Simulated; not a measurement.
Fluorite CoSi2, treated with PBEsol (PAW).

Run with plane-wave cutoff 520 eV, 12×12×12 k mesh, Fermi–Dirac smearing 0.1 eV, perturbation theory, force constants from a 4×4×4 q mesh, no spin polarisation, scalar-relativistic PAW data made under PBE.

Quasi-harmonic isothermal bulk modulus against temperature at zero pressure (zero-point motion included); the last value is withheld.

```tsv
T (K)	isothermal bulk modulus (GPa)
300	185.4
400	182.4
500	179.3
600	176.1
700	172.8
800	?
```

**Question.** Fit a straight line to the rows shown and predict the value at 800 K.

**Answer.** Means: 500 K and 179.20 GPa. Σ(T − T̄)(y − ȳ) = -3150.0 and Σ(T − T̄)² = 100000, so the slope is -0.0315 GPa/K. At 800 K: 179.20 + (-0.0315) × 300 = 169.8 GPa. The run gives 169.4 GPa.

Anharmonicity beyond the change of volume is left out, and so is the electrons' share.
